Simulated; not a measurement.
F on the 1x1 (001) surface of tetragonal MoSi2 (cut with top plane Si), one in a 1x1 cell, energies for each (10.3 Å²). Energies are against ½ F2(g), without zero-point or thermal terms; each row is named by its start.

Host crystal: tetragonal MoSi2, a metal or without a clear band gap (PBE).

Level of theory: PBE (plane waves to 420 eV, PAW).

Task: Which site binds most strongly?
A) top Si
B) over Mo at depth 1.2 Å
C) bridge Si-Si (span 3.2 Å)

Result: A, top Si. Adsorption energies: top Si -4.24 eV; bridge Si-Si (span 3.2 Å) -2.84 eV; over Mo at depth 1.2 Å -2.37 eV.
